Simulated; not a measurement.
Take CaS in the rock salt structure (space group Fm-3m, No. 225; a = 5.633 Å) as the base. Axes: x, y, z lie along the cube axes.

The values are results of PBEsol (PAW, no spin-orbit coupling), not measurements.

Now apply this change: the cell is scaled by 1.0050 in all directions; the atoms relax in the strained cell.

**Question.** Predict the stress tensor and what it implies for the stiffness.

**Answer.** Stress of the strained cell less that of the base (GPa, compression positive):
```
  -0.89    0.00    0.00
   0.00   -0.89    0.00
   0.00    0.00   -0.89
```

Then B = −ΔP/(ΔV/V₀) with ΔV/V₀ = 0.0151 gives secant stiffness values (nonlinear terms included at this strain): B ≈ 59 GPa.

Stability against distortions was not tested.
